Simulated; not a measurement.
A structure of Ir-slab on SiC(0001), H below, bare-slab (a run towards one local minimum of the spacing) (layers strained to one cell) off equilibrium:

```yaml
crystal:
  lattice:
    - [5.37145, 0.00000, 0.00000]
    - [-2.68573, 4.65182, 0.00000]
    - [0.00000, 0.00000, 33.70200]
  atoms:
    - { symbol: C, position: [0.33333, 0.33333, 0.29969] }
    - { symbol: C, position: [0.66667, 0.00000, 0.29969] }
    - { symbol: C, position: [0.00000, 0.66667, 0.29969] }
    - { symbol: Si, position: [0.33333, 0.00000, 0.31868] }
    - { symbol: Si, position: [0.66667, 0.66667, 0.31868] }
    - { symbol: Si, position: [0.00000, 0.33333, 0.31868] }
    - { symbol: C, position: [0.33333, 0.00000, 0.37476] }
    - { symbol: C, position: [0.66667, 0.66667, 0.37476] }
    - { symbol: C, position: [0.00000, 0.33333, 0.37476] }
    - { symbol: Si, position: [0.00000, 0.00000, 0.39376] }
    - { symbol: Si, position: [0.33333, 0.66667, 0.39376] }
    - { symbol: Si, position: [0.66667, 0.33333, 0.39376] }
    - { symbol: C, position: [0.00000, 0.00000, 0.44984] }
    - { symbol: C, position: [0.33333, 0.66667, 0.44984] }
    - { symbol: C, position: [0.66667, 0.33333, 0.44984] }
    - { symbol: Si, position: [0.33333, 0.33333, 0.46884] }
    - { symbol: Si, position: [0.66667, 0.00000, 0.46884] }
    - { symbol: Si, position: [0.00000, 0.66667, 0.46884] }
    - { symbol: H, position: [0.33333, 0.33333, 0.26705] }
    - { symbol: H, position: [0.66667, 0.00000, 0.26705] }
    - { symbol: H, position: [0.00000, 0.66667, 0.26705] }
    - { symbol: Ir, position: [0.00000, 0.00000, 0.53560] }
    - { symbol: Ir, position: [0.00000, 0.50000, 0.53560] }
    - { symbol: Ir, position: [0.50000, 0.00000, 0.53560] }
    - { symbol: Ir, position: [0.50000, 0.50000, 0.53560] }
    - { symbol: Ir, position: [0.16667, 0.33333, 0.60138] }
    - { symbol: Ir, position: [0.16667, 0.83333, 0.60138] }
    - { symbol: Ir, position: [0.66667, 0.33333, 0.60138] }
    - { symbol: Ir, position: [0.66667, 0.83333, 0.60138] }
    - { symbol: Ir, position: [0.33333, 0.16667, 0.66717] }
    - { symbol: Ir, position: [0.33333, 0.66667, 0.66717] }
    - { symbol: Ir, position: [0.83333, 0.16667, 0.66717] }
    - { symbol: Ir, position: [0.83333, 0.66667, 0.66717] }
    - { symbol: Ir, position: [0.00000, 0.00000, 0.73295] }
    - { symbol: Ir, position: [0.00000, 0.50000, 0.73295] }
    - { symbol: Ir, position: [0.50000, 0.00000, 0.73295] }
    - { symbol: Ir, position: [0.50000, 0.50000, 0.73295] }
```

Computed with PBE+D3(BJ) (plane waves to 420 eV, PAW). Scalar-relativistic, without spin–orbit coupling. Its k-point mesh 7×7×1, Fermi–Dirac width 0.05 eV. A dipole correction is on.

What forces act on the atoms (eV/Å, in the order given)?


| atom | Fx | Fy | Fz |
|---|---|---|---|
| C1 | -0.001 | -0.002 | 0.960 |
| C2 | 0.002 | 0.000 | 0.960 |
| C3 | -0.001 | 0.002 | 0.960 |
| Si4 | -0.027 | 0.002 | -0.751 |
| Si5 | 0.015 | 0.023 | -0.751 |
| Si6 | 0.012 | -0.024 | -0.751 |
| C7 | -0.054 | 0.001 | 0.187 |
| C8 | 0.028 | 0.046 | 0.187 |
| C9 | 0.026 | -0.048 | 0.187 |
| Si10 | 0.000 | 0.000 | -0.662 |
| Si11 | 0.000 | 0.000 | -0.173 |
| Si12 | 0.000 | 0.000 | -0.175 |
| C13 | 0.000 | 0.000 | 0.651 |
| C14 | 0.000 | 0.000 | -0.886 |
| C15 | 0.000 | 0.000 | -0.883 |
| Si16 | 0.351 | 0.600 | 0.077 |
| Si17 | -0.695 | 0.004 | 0.077 |
| Si18 | 0.344 | -0.604 | 0.077 |
| H19 | 0.003 | 0.007 | -0.054 |
| H20 | -0.008 | 0.000 | -0.054 |
| H21 | 0.004 | -0.006 | -0.054 |
| Ir22 | 0.000 | 0.000 | -0.232 |
| Ir23 | -0.206 | 0.385 | -0.019 |
| Ir24 | 0.436 | -0.014 | -0.019 |
| Ir25 | -0.230 | -0.371 | -0.019 |
| Ir26 | 0.121 | -0.052 | 0.272 |
| Ir27 | -0.106 | -0.079 | 0.272 |
| Ir28 | 0.000 | 0.000 | 0.366 |
| Ir29 | -0.016 | 0.131 | 0.272 |
| Ir30 | 0.061 | -0.052 | 0.275 |
| Ir31 | 0.000 | 0.000 | -0.212 |
| Ir32 | 0.014 | 0.079 | 0.275 |
| Ir33 | -0.075 | -0.027 | 0.275 |
| Ir34 | 0.000 | 0.000 | -0.148 |
| Ir35 | -0.033 | -0.029 | -0.164 |
| Ir36 | -0.008 | 0.043 | -0.164 |
| Ir37 | 0.042 | -0.015 | -0.164 |
